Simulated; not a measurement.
BN, carrier doping

The reference is BN (space group P6_3/mmc, No. 194; a = 2.512 Å, c = 8.496 Å; layered, stacked along the Cartesian z axis).

Carriers are added at fixed cell with a uniform background; the Fermi–Dirac width is that of 300 K.

The values are results of plane-wave PAW DFT at the PBE level (unnamed code 420 eV), no SOC, not measurements.

Candidates:
(a) holes 1.5×10^21 cm⁻³
(b) electrons 1.0×10^22 cm⁻³
(c) electrons 1.5×10^21 cm⁻³
(d) electrons 1.0×10^21 cm⁻³
(e) holes 1.0×10^22 cm⁻³

Base values:

```
Item                            Value
----------------------------  -------
Gap between the host's bands  4.36 eV
```

Order them by gap between the host's bands, highest first.

(e) holes 1.0×10^22 cm⁻³ (5.06 eV), (a) holes 1.5×10^21 cm⁻³ (4.51 eV), (d) electrons 1.0×10^21 cm⁻³ (4.31 eV), (c) electrons 1.5×10^21 cm⁻³ (4.28 eV), (b) electrons 1.0×10^22 cm⁻³ (3.75 eV)

Carriers are added with a uniform compensating background; total energy and stress of such cells depend on the potential's zero and are not compared; many-body gap narrowing is missing at this level. Stability against distortions was not tested. The base started in Pnma and relaxed to P6_3/mmc at this level. No dispersion term is included, though the crystal is made of layers, chains or molecules, so its spacings can come out too wide.
